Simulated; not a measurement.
The slab is Si(111) 1x1 surface, 6 top atoms, 3 bilayers, bottom bilayer H-capped and fixed, every top atom capped by Br; cell 11.5 x 6.6 Å; about 9 Å thick over its heavy atoms, 18 atoms held. These are PBE-D3(BJ) (plane waves to 420 eV, PAW) values and carry that method's errors. Sampling: 1x2x1 k points. The slab states were run without spin polarisation. No spin-orbit coupling. Slab thickness, cell and mesh are as stated and are not converged limits. No zero-point or entropy terms are included.

End point of the saddle search for this step: SiCl4 swaps its Cl for the surface Br. Atoms near the reaction:

```
atom    x (Å)  y (Å)   z (Å)
------  -----  -----  ------
Si(17)  5.739  3.361   9.701
Si(18)  5.699  1.161   8.787
Si(19)  3.841  4.400   8.777
Br(31)  6.345  4.768  11.880
Si(35)  7.648  4.463   8.836
Si(a0)  5.297  3.306  13.583
Cl(a1)  4.925  2.197  11.568
Cl(a2)  4.640  5.002  14.569
Cl(a3)  7.078  2.645  14.354
Cl(a4)  3.919  1.960  14.394
```

Which atoms move along the unstable mode, and how sharp is the barrier?


```json
[
 {"atom": "Br(31)", "x": "-0.01", "y": "0.15", "z (unit mode)": "0.51"},
 {"atom": "Cl(a1)", "x": "0.17", "y": "0.09", "z (unit mode)": "-0.42"},
 {"atom": "Cl(a4)", "x": "0.08", "y": "0.10", "z (unit mode)": "-0.33"},
 {"atom": "Si(a0)", "x": "0.16", "y": "0.29", "z (unit mode)": "0.08"}
]
```
The curvature along the mode is -1.9 eV/Å^2 (negative, as it must be at a saddle; only the overall sign of the mode vector is arbitrary); the point lies 3.02 eV over the start. The list isn't complete: Si(17), for one, moves too.
